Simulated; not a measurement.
## SnS (Fm-3m, No. 225, 2 atoms in the cell; start COD 1537798; the formula has other measured phases): properties by level of theory

| level (code) | lattice parameter a (Å) | cohesive energy (eV/atom) |
|---|---|---|
| LDA | 5.694 | ___ |
| PBE | 5.848 | ___ |
| PBEsol | 5.744 | 3.92 |
| PBE-D3(BJ) | 5.772 | ___ |

Question: What belongs in the gaps?

Answer: 
- LDA, cohesive energy (eV/atom): 4.38
- PBE, cohesive energy (eV/atom): 3.53
- PBE-D3(BJ), cohesive energy (eV/atom): 3.86

Caveats: a distance lies near a switch of the dispersion term, which can move the cell (PBE-D3(BJ)); the relaxation could not lower the start's symmetry, so the cell can be a saddle point above a distorted one (LDA, PBE, PBEsol, PBE-D3(BJ)). The program's density-functional and Hartree–Fock values are scalar-relativistic unless marked +SOC, with PAW data made under PBE.

Free atoms are spin-polarised, in the lowest state found; at levels without +SOC their spin–orbit coupling is left out.

The computed numbers hold no vibrational or temperature effects.
